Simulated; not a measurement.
System: interstitial Li in alpha cristobalite (charge state +1). Method: PBE, PAW (plane waves to 420 eV).

Input file:

Input:
```yaml
crystal:
  lattice:
    - [10.16609948, 0.0, 0.0]
    - [0.0, 10.16609948, 0.0]
    - [0.0, 0.0, 14.19760105]
  atoms:
    - { symbol: Si, position: [0.3950107, 0.1050886, 0.3751182] }
    - { symbol: Si, position: [0.399624, 0.0993463, 0.875105] }
    - { symbol: Si, position: [0.3954156, 0.609592, 0.3825434] }
    - { symbol: Si, position: [0.3883254, 0.6044669, 0.8701118] }
    - { symbol: Si, position: [0.8902309, 0.1044942, 0.3684115] }
    - { symbol: Si, position: [0.8950874, 0.1119811, 0.8805588] }
    - { symbol: Si, position: [0.8999585, 0.5954302, 0.3752924] }
    - { symbol: Si, position: [0.8958431, 0.6038712, 0.8752205] }
    - { symbol: Si, position: [0.1036547, 0.397857, 0.1286594] }
    - { symbol: Si, position: [0.101214, 0.3967088, 0.6221494] }
    - { symbol: Si, position: [0.1049707, 0.895136, 0.1252335] }
    - { symbol: Si, position: [0.0951754, 0.9088733, 0.6217566] }
    - { symbol: Si, position: [0.5910918, 0.4049373, 0.1280845] }
    - { symbol: Si, position: [0.6039731, 0.3944927, 0.6254891] }
    - { symbol: Si, position: [0.6056781, 0.8906382, 0.1254886] }
    - { symbol: Si, position: [0.6098899, 0.8935358, 0.62504] }
    - { symbol: Si, position: [0.3479374, 0.3649404, 0.2599774] }
    - { symbol: Si, position: [0.3520935, 0.3487709, 0.7466196] }
    - { symbol: Si, position: [0.3537306, 0.8526426, 0.2506055] }
    - { symbol: Si, position: [0.353401, 0.8542916, 0.74371] }
    - { symbol: Si, position: [0.847942, 0.3525695, 0.2436734] }
    - { symbol: Si, position: [0.8539149, 0.3521996, 0.7479726] }
    - { symbol: Si, position: [0.8560965, 0.8475869, 0.2485713] }
    - { symbol: Si, position: [0.8532643, 0.8619725, 0.7577036] }
    - { symbol: Si, position: [0.1510158, 0.1472293, 0.0041739] }
    - { symbol: Si, position: [0.138349, 0.1554902, 0.4913424] }
    - { symbol: Si, position: [0.1476904, 0.6451564, 0.0025545] }
    - { symbol: Si, position: [0.1466964, 0.6517561, 0.5065612] }
    - { symbol: Si, position: [0.6443971, 0.1466295, 0.006352] }
    - { symbol: Si, position: [0.6469426, 0.1458628, 0.5000191] }
    - { symbol: Si, position: [0.638179, 0.6474253, -0.0070935] }
    - { symbol: Si, position: [0.6522922, 0.6430428, 0.5022004] }
    - { symbol: O, position: [0.289338, 0.1320656, 0.4592824] }
    - { symbol: O, position: [0.2950372, 0.1202334, 0.9601015] }
    - { symbol: O, position: [0.2977877, 0.6473277, 0.4695455] }
    - { symbol: O, position: [0.2950192, 0.6218658, 0.9623617] }
    - { symbol: O, position: [0.7951063, 0.1259402, 0.4585133] }
    - { symbol: O, position: [0.7931177, 0.1496143, 0.9646306] }
    - { symbol: O, position: [0.798472, 0.6125576, 0.459437] }
    - { symbol: O, position: [0.788254, 0.6233487, 0.9584835] }
    - { symbol: O, position: [0.3687522, 0.2102853, 0.2903781] }
    - { symbol: O, position: [0.3773594, 0.2041764, 0.7904503] }
    - { symbol: O, position: [0.3729606, 0.704493, 0.2924277] }
    - { symbol: O, position: [0.3492033, 0.705787, 0.7859441] }
    - { symbol: O, position: [0.8508645, 0.2019245, 0.2815378] }
    - { symbol: O, position: [0.8764733, 0.2047779, 0.7882131] }
    - { symbol: O, position: [0.8847135, 0.700959, 0.2912752] }
    - { symbol: O, position: [0.8763983, 0.7116857, 0.7920883] }
    - { symbol: O, position: [0.1913053, 0.3773675, 0.2273613] }
    - { symbol: O, position: [0.2033996, 0.3520028, 0.7031237] }
    - { symbol: O, position: [0.2035884, 0.8667971, 0.2132472] }
    - { symbol: O, position: [0.2112518, 0.8899234, 0.6980234] }
    - { symbol: O, position: [0.7003689, 0.3933114, 0.2128467] }
    - { symbol: O, position: [0.7027515, 0.3655613, 0.7125962] }
    - { symbol: O, position: [0.705085, 0.8531554, 0.2120119] }
    - { symbol: O, position: [0.7055959, 0.876446, 0.7155053] }
    - { symbol: O, position: [0.3566274, 0.4579382, 0.3504622] }
    - { symbol: O, position: [0.3692, 0.4562474, 0.8298507] }
    - { symbol: O, position: [0.3766568, 0.9570378, 0.3358288] }
    - { symbol: O, position: [0.3858933, 0.9534376, 0.8300258] }
    - { symbol: O, position: [0.9041379, 0.4463104, 0.328869] }
    - { symbol: O, position: [0.8833886, 0.4578678, 0.8303959] }
    - { symbol: O, position: [0.8823783, 0.9534378, 0.3327201] }
    - { symbol: O, position: [0.8742303, 0.9602028, 0.846952] }
    - { symbol: O, position: [0.1223471, 0.0461972, 0.0905061] }
    - { symbol: O, position: [0.1001072, 0.0556371, 0.5751026] }
    - { symbol: O, position: [0.1235613, 0.5476634, 0.0929548] }
    - { symbol: O, position: [0.1261896, 0.5501384, 0.5936002] }
    - { symbol: O, position: [0.6341716, 0.0403232, 0.0916696] }
    - { symbol: O, position: [0.6202743, 0.0431415, 0.5850381] }
    - { symbol: O, position: [0.6046298, 0.5464203, 0.0781784] }
    - { symbol: O, position: [0.6245884, 0.5449375, 0.5895714] }
    - { symbol: O, position: [0.0395901, 0.1408815, 0.3987711] }
    - { symbol: O, position: [0.0429231, 0.132818, 0.921149] }
    - { symbol: O, position: [0.0530857, 0.5981348, 0.4160907] }
    - { symbol: O, position: [0.0419584, 0.6161367, 0.9200532] }
    - { symbol: O, position: [0.5430515, 0.123549, 0.4143662] }
    - { symbol: O, position: [0.545624, 0.114063, 0.9198976] }
    - { symbol: O, position: [0.5464912, 0.6180448, 0.4178349] }
    - { symbol: O, position: [0.5397993, 0.627394, 0.9036611] }
    - { symbol: O, position: [0.1505473, 0.2954216, 0.0486653] }
    - { symbol: O, position: [0.1154533, 0.3178976, 0.5218712] }
    - { symbol: O, position: [0.1350594, 0.7962801, 0.0382898] }
    - { symbol: O, position: [0.1067599, 0.7997856, 0.5368402] }
    - { symbol: O, position: [0.6097421, 0.2893959, 0.0514358] }
    - { symbol: O, position: [0.6332444, 0.2959062, 0.5376416] }
    - { symbol: O, position: [0.6246061, 0.7951077, 0.0351344] }
    - { symbol: O, position: [0.6483796, 0.7940706, 0.5387466] }
    - { symbol: O, position: [0.4442868, 0.3997902, 0.1747994] }
    - { symbol: O, position: [0.4528943, 0.3761588, 0.6598863] }
    - { symbol: O, position: [0.4559491, 0.8782153, 0.1650487] }
    - { symbol: O, position: [0.4604712, 0.8633692, 0.6587749] }
    - { symbol: O, position: [0.9502457, 0.3715029, 0.1566761] }
    - { symbol: O, position: [0.951367, 0.376006, 0.6576901] }
    - { symbol: O, position: [0.9545601, 0.8733348, 0.1609983] }
    - { symbol: O, position: [0.9539963, 0.8952151, 0.6722025] }
    - { symbol: Li, position: [0.0949532, 0.4030774, 0.3673843] }
  symmetry: { detect: false }
basis:
  ecutwfc: 420
  ecutrho_ratio: 4
  xc_grid: 2
kpoints:
  mp_grid: { grid: [1, 1, 1] }
hamiltonian:
  xc: pbe
  dispersion: none
  pseudopotentials: { kind: paw }
total_charge: 1
scf:
  occupations: { method: fermi_dirac, width: 0.01 }
  n_extra_bands: 20
  lower_state_search: "off"
relax:
  f_tol: 0.025
  max_steps: 70
  adjacent_minimum: "off"
  escape_saddle: false
output:
  forces: true
```

Output (shortened: later set-up and iteration lines, positions, band rows cut):

```
Relaxation: its limit of steps is 70 (relax.max_steps)
WARN dft: RAYON_NUM_THREADS=4 ignored (pool sized by the plan → 4); use --threads N
Pseudopotentials: kind: paw
Pseudopotential: Si, paw, valence charge 4
Pseudopotential: O, paw, valence charge 6
Pseudopotential: Li, paw, valence charge 3
Functional definition: PBE
Crystal: 97 atoms, lattice volume = 1467.316 Å³
Basis set: ecut = 420 eV, 28607 PW (Γ), exchange–correlation on 144×144×192 points (8 copies of the dense FFT grid, shifted against one another)
Bands: 277, of which v1, the nominal top of the filled ones, is band 257 counted from 1 (256 counted from 0)
Symmetry: 1 space group operations
k-points: 1
Initial density: superposition of atomic densities (neutral atoms scaled as one to the charged cell's electrons …
Initial wavefunctions: pseudopotential atomic-orbital guess
Eigensolver: davidson (1 slots, one band per worker (no LLC map))
Functional: x = pbe(κ = 0.804, μ = 0.2195149727645171), c = pbe(β = 0.06672455060314922)
SCF iter   1: F=—  HF=-56980.693549 eV  |F-HF|=—  |Δ(HF+E_count)|=         —  Δρ=3.76e-3  dr2=1.92e-1  ethr=1.77e-3  ⟨swp⟩=8.0  Hψ=1517  notcnv=0  defer=6
all-band conjugate gradients solve this SCF's bands
preconditioner: auto → Resta (q_TF=auto, 2.291 Å⁻¹)
SCF iter   2: F=—  HF=-56980.651673 eV  |F-HF|=—  |Δ(HF+E_count)|=   4.19e-2  Δρ=9.46e-4  dr2=1.99e-2  ethr=3.74e-5  ⟨swp⟩=3.0  Hψ=587  notcnv=0  defer=13
SCF iter   3: F=—  HF=-56980.653505 eV  |F-HF|=—  |Δ(HF+E_count)|=   1.83e-3  Δρ=4.65e-4  dr2=8.10e-3  ethr=3.88e-6  ⟨swp⟩=3.0  Hψ=520  notcnv=0  defer=13
SCF iter   4: F=—  HF=-56980.654253 eV  |F-HF|=—  |Δ(HF+E_count)|=   7.48e-4  Δρ=1.05e-4  dr2=2.01e-4  ethr=1.58e-6  ⟨swp⟩=3.0  Hψ=444  notcnv=0  defer=13
SCF iter   5: F=—  HF=-56980.654353 eV  |F-HF|=—  |Δ(HF+E_count)|=   1.00e-4  Δρ=5.90e-5  dr2=3.87e-5  ethr=3.92e-8  ⟨swp⟩=2.0  Hψ=533  notcnv=0  defer=13
SCF iter   6: F=-56980.654347 eV  HF=-56980.654350 eV  |F-HF|=2.45e-6  |Δ(HF+E_count)|=   3.30e-6  Δρ=2.34e-5  dr2=6.18e-6  ethr=3.04e-9  ⟨swp⟩=4.0  Hψ=1049  notcnv=0
SCF 1 converged in 6 iterations: F = -56980.654347 eV  dr2 = 6.18e-6
relax step   1: F+E_penalty+E_count = -56980.65434717 eV  Δ(F+E_penalty+E_count) = +0.000e0 eV  max|allowed force component| = 2.086e0 eV/Å  Δτ_max = 0.0000 Å  (6 SCF iters, dr2 threshold 1.56e-5 eV, accepted)
density extrapolation: transplant  |δρ|_rms = 6.109e-2 e/Å³  SAD shift = 1.440e-2 e/Å³
SCF 2 converged in 5 iterations: F = -56980.783184 eV  dr2 = 5.02e-6
relax step   2: F+E_penalty+E_count = -56980.78318388 eV  Δ(F+E_penalty+E_count) = -1.288e-1 eV  max|allowed force component| = 1.253e0 eV/Å  Δτ_max = 0.0396 Å  (5 SCF iters, dr2 threshold 1.00e-4 eV, accepted)
density extrapolation: transplant  |δρ|_rms = 6.108e-2 e/Å³  SAD shift = 8.941e-2 e/Å³
SCF 3 converged in 6 iterations: F = -56980.827652 eV  dr2 = 3.60e-5
relax step   3: F+E_penalty+E_count = -56980.82765202 eV  Δ(F+E_penalty+E_count) = -4.447e-2 eV  max|allowed force component| = 4.390e-1 eV/Å  Δτ_max = 0.1530 Å  (6 SCF iters, dr2 threshold 9.81e-5 eV, accepted)
density extrapolation: transplant  |δρ|_rms = 6.105e-2 e/Å³  SAD shift = 4.059e-2 e/Å³
SCF 4 converged in 6 iterations: F = -56980.875225 eV  dr2 = 5.56e-6
relax step   4: F+E_penalty+E_count = -56980.87522496 eV  Δ(F+E_penalty+E_count) = -4.757e-2 eV  max|allowed force component| = 1.315e-1 eV/Å  Δτ_max = 0.0796 Å  (6 SCF iters, dr2 threshold 2.37e-5 eV, accepted)
density extrapolation: transplant  |δρ|_rms = 6.105e-2 e/Å³  SAD shift = 9.580e-3 e/Å³
SCF 5 converged in 5 iterations: F = -56980.880608 eV  dr2 = 1.30e-6
relax step   5: F+E_penalty+E_count = -56980.88060766 eV  Δ(F+E_penalty+E_count) = -5.383e-3 eV  max|allowed force component| = 4.563e-2 eV/Å  Δτ_max = 0.0217 Å  (5 SCF iters, dr2 threshold 1.55e-6 eV, accepted)
density extrapolation: transplant  |δρ|_rms = 6.104e-2 e/Å³  SAD shift = 7.636e-3 e/Å³
SCF 6 converged in 7 iterations: F = -56980.883011 eV  dr2 = 2.46e-8
relax step   6: F+E_penalty+E_count = -56980.88301077 eV  Δ(F+E_penalty+E_count) = -2.403e-3 eV  max|allowed force component| = 4.908e-2 eV/Å  Δτ_max = 0.0233 Å  (7 SCF iters, accepted)
density extrapolation: transplant  |δρ|_rms = 6.103e-2 e/Å³  SAD shift = 1.383e-2 e/Å³
SCF 7 converged in 7 iterations: F = -56980.883702 eV  dr2 = 5.67e-8
relax step   7: F+E_penalty+E_count = -56980.88370161 eV  Δ(F+E_penalty+E_count) = -6.908e-4 eV  max|allowed force component| = 7.558e-2 eV/Å  Δτ_max = 0.0223 Å  (7 SCF iters, accepted)
density extrapolation: transplant  |δρ|_rms = 6.103e-2 e/Å³  SAD shift = 9.841e-3 e/Å³
SCF 8 converged in 5 iterations: F = -56980.885768 eV  dr2 = 1.54e-6
relax step   8: F+E_penalty+E_count = -56980.88576800 eV  Δ(F+E_penalty+E_count) = -2.066e-3 eV  max|allowed force component| = 3.279e-2 eV/Å  Δτ_max = 0.0219 Å  (5 SCF iters, dr2 threshold 5.71e-6 eV, accepted)
density extrapolation: transplant  |δρ|_rms = 6.102e-2 e/Å³  SAD shift = 1.951e-2 e/Å³
SCF 9 converged in 8 iterations: F = -56980.887879 eV  dr2 = 8.17e-9
relax step   9: F+E_penalty+E_count = -56980.88787862 eV  Δ(F+E_penalty+E_count) = -2.111e-3 eV  max|allowed force component| = 1.201e-2 eV/Å  Δτ_max = 0.0272 Å  (8 SCF iters, accepted)
SCF converged after 8 iterations
Free energy (F): -56980.887879 eV
Harris-Foulkes:  -56980.887879 eV  (|F-HF|=2.20e-9)
Internal energy: -56980.887879 eV  (E = F + TS)
E sigma→0 (E₀):  -56980.887879 eV
Fermi energy:    3.712347 eV
--- Per-component energies (eV) ---
  E_band       = -3124.574331
  E_kinetic    = 12850.973492
  E_local      = -37519.976596  (includes V_loc(G=0)·N_el)
  E_nonlocal   = 3797.274917
  E_hartree    = 13888.832238
  E_xc         = -6525.468135
  E_vxc        = -7572.535950  (∫ρ·V_xc dr)
  E_paw        = -26615.591450  (= ΣΔE_a)
  E_vpaw       = -2458.144409  (= ΣTr[D̂ρ^β])
  E_aug_tail   = 0.165788  (compensation charges beyond the density's cutoff)
  E_ewald      = -16857.098132
  E_smearing   = -0.000000  (= −TS)
  E_closure    = 0.000000  (closes the sum)
  E_deformation_potential = 9.919939  (in the stress; not in F)
  Σ components = -56980.887879   (vs F -56980.887879, Δ=0.00e0)
  [band-id]    e_kinetic+e_local+e_nonlocal+2·e_hartree+e_vxc+e_vpaw+e_augmentation_tail = -3124.578282   (vs E_band -3124.574331, Δ=-3.95e-3)
--- Forces (eV/Å), atoms counted from 1 ---
  atom   1  Si     0.00710497    -0.00117787    -0.00041915
  atom   2  Si     0.00359306    -0.00510304     0.00185901
  atom   3  Si    -0.00287679    -0.00474182    -0.00020589
  atom   4  Si     0.00167936     0.00243053    -0.00150805
  atom   5  Si     0.00407473     0.00096563    -0.00114053
  atom   6  Si    -0.00449994    -0.00376335     0.00375424
  atom   7  Si     0.00313466     0.00018630    -0.00600534
  atom   8  Si     0.00279271    -0.00352374    -0.00052134
  atom   9  Si    -0.00165664     0.00229165     0.00876120
  atom  10  Si    -0.00264415    -0.00051334    -0.01200757
  atom  11  Si     0.00105230     0.00039702     0.00073415
  atom  12  Si    -0.00310141     0.00294461     0.00070125
  atom  13  Si    -0.00335987     0.00265879     0.00245908
  atom  14  Si     0.00011962    -0.00237948    -0.00461199
  atom  15  Si     0.00140869    -0.00005593     0.00133685
  atom  16  Si    -0.00022427     0.00202522    -0.00212839
  atom  17  Si     0.00326925     0.00378652     0.00026871
  atom  18  Si     0.00318725    -0.00115002    -0.00539821
  atom  19  Si    -0.00372085     0.00396294    -0.00371400
  atom  20  Si     0.00037139     0.00291699    -0.00181662
  atom  21  Si     0.00173833    -0.00187575    -0.00231910
  atom  22  Si     0.00043259     0.00209677    -0.00736766
  atom  23  Si    -0.00085844     0.00196105    -0.00093011
  atom  24  Si    -0.00088052     0.00162933    -0.00149838
  atom  25  Si     0.00063217    -0.00005360     0.00533108
  atom  26  Si    -0.00426750     0.00030579    -0.00180715
  atom  27  Si    -0.00219840    -0.00016784     0.00885830
  atom  28  Si     0.00125194    -0.00063513     0.00009943
  atom  29  Si     0.00086504    -0.00162120    -0.00011326
  atom  30  Si    -0.00468550    -0.00014695     0.00032155
  atom  31  Si    -0.00078583    -0.00126242     0.00149767
  atom  32  Si     0.00245492     0.00246843     0.00039917
  atom  33  O      0.00097348    -0.00215914     0.00044850
  atom  34  O     -0.00127062     0.00169539     0.00087627
  atom  35  O      0.00276796     0.00230872     0.00002468
  atom  36  O      0.00320884    -0.00352708    -0.00083724
  atom  37  O     -0.00019604    -0.00085051     0.00028537
  atom  38  O      0.00100011     0.00012600    -0.00008092
  atom  39  O     -0.00381967     0.00178594     0.00259434
  atom  40  O     -0.00228706    -0.00025232     0.00155465
  atom  41  O      0.00259925    -0.00146275     0.00133377
  atom  42  O     -0.00041622    -0.00059819    -0.00064921
  atom  43  O     -0.00027018    -0.00120558     0.00082483
  atom  44  O     -0.00004695    -0.00274284     0.00039148
  atom  45  O     -0.00176026    -0.00290508     0.00086452
  atom  46  O      0.00181417    -0.00285102    -0.00180616
  atom  47  O     -0.00255245     0.00286499     0.00073938
  atom  48  O     -0.00027960     0.00226907    -0.00365755
  atom  49  O     -0.00758034     0.00334885    -0.00709722
  atom  50  O      0.00081746    -0.00082426     0.00237307
  atom  51  O      0.00305808     0.00191710    -0.00123491
  atom  52  O     -0.00078677    -0.00006039     0.00226266
  atom  53  O      0.00215710     0.00067753     0.00136821
  atom  54  O      0.00189372     0.00052125    -0.00006439
  atom  55  O     -0.00129212    -0.00017990    -0.00188309
  atom  56  O     -0.00059196    -0.00142209     0.00053962
  atom  57  O      0.00116738     0.00060681    -0.00191791
  atom  58  O      0.00330733     0.00010985    -0.00186830
  atom  59  O     -0.00098798    -0.00008095    -0.00115117
  atom  60  O      0.00005526     0.00344266     0.00133003
  atom  61  O      0.00183783     0.00548049     0.00633731
  atom  62  O     -0.00090062     0.00295694     0.00347003
  atom  63  O      0.00065120    -0.00128707    -0.00258690
  atom  64  O     -0.00130401     0.00048500     0.00370200
  atom  65  O      0.00373238     0.00024609    -0.00230772
  atom  66  O      0.00151672    -0.00420176     0.00371467
  atom  67  O      0.00163991     0.00089225    -0.00285511
  atom  68  O     -0.00095575     0.00082390     0.00027759
  atom  69  O     -0.00150064     0.00125019     0.00065671
  atom  70  O      0.00066920     0.00001613    -0.00038523
  atom  71  O     -0.00144233    -0.00240164     0.00101804
  atom  72  O      0.00210008    -0.00236451     0.00082919
  atom  73  O      0.00251190    -0.00120262     0.00323995
  atom  74  O      0.00304227    -0.00340425     0.00017599
  atom  75  O     -0.00485783    -0.00347456    -0.00326826
  atom  76  O     -0.00136499     0.00085367    -0.00468431
  atom  77  O     -0.00098718     0.00148692     0.00258988
  atom  78  O     -0.00234230     0.00112292    -0.00061655
  atom  79  O     -0.00001123    -0.00248010     0.00183160
  atom  80  O     -0.00072712    -0.00053371    -0.00331169
  atom  81  O     -0.00081320    -0.00166017    -0.00406172
  atom  82  O     -0.00214068     0.00638943     0.01112030
  atom  83  O     -0.00089458    -0.00100781     0.00110226
  atom  84  O      0.00059321    -0.00071520     0.00066908
  atom  85  O     -0.00106965     0.00017877     0.00172056
  atom  86  O     -0.00236581    -0.00054283     0.00411683
  atom  87  O      0.00002415     0.00118839    -0.00060054
  atom  88  O     -0.00018794    -0.00198441     0.00029685
  atom  89  O      0.00525061    -0.00234696    -0.00272683
  atom  90  O     -0.00035946    -0.00131116     0.00109164
  atom  91  O     -0.00065942     0.00069102     0.00144074
  atom  92  O     -0.00081296     0.00101970    -0.00153152
  atom  93  O     -0.00185291     0.00080755    -0.00330375
  atom  94  O     -0.00052268     0.00019352     0.00210731
  atom  95  O      0.00145194    -0.00221853     0.00044430
  atom  96  O      0.00137324     0.00026687    -0.00069817
  atom  97  Li    -0.00242296     0.00138551     0.00257121
  max |Σ_I F_I| component: 1.79e-5 eV/Å
--- Band table ---
  band table: none
--- Relaxed structure (9 steps of the walk, 9 accepted, 0 SCFs on fresh bases) ---
  F+E_penalty+E_count = -56980.88787862 eV   max|allowed force component| = 1.201e-2 eV/Å
```
